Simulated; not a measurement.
Band offset of BeTe/ZnSe (001) on BeTe by the potential line-up, from a (001) superlattice of 6 double layers of BeTe and 6 of ZnSe (both in the zinc blende type), in-plane lattice that of BeTe strained by -3 %; the cell holds Be6Te6Zn6Se6; its two interfaces are unlike, and offsets are their mean. Offsets are the edge of ZnSe less that of BeTe.

Levels used, each named beside its values: PBE (plane waves to 420 eV, PAW); HSE06 (plane waves to 420 eV, PAW); HSE06 with spin-orbit coupling (plane waves to 420 eV, PAW). Geometries and values that name no level are of the first. Values not marked SOC have no spin–orbit coupling. Its k-point mesh 6×6×1, Fermi–Dirac width 0.01 eV. HSE06 ran on meshes of its own (4×4×1, 5×5×4, 4×4×3); its edges and gaps are taken over the mesh and over extra points off it, mostly where PBE has its edges.

```
quantity (eV)                                         BeTe   ZnSe
---------------------------------------------------  -----  -----
valence edge over the bulk's mean potential (HSE06)  0.868  1.191
conduction edge over the same (HSE06)                3.242  3.460
```

In the superlattice the mean electrostatic potential energy in ZnSe lies -1.106 eV against that in BeTe (PBE).

Question: Work out the offsets and the type of alignment.

Answer: Valence: 1.191 − (0.868) + (-1.106) = -0.78 eV. Conduction: 3.460 − (3.242) + (-1.106) = -0.89 eV. The junction is type II (staggered).
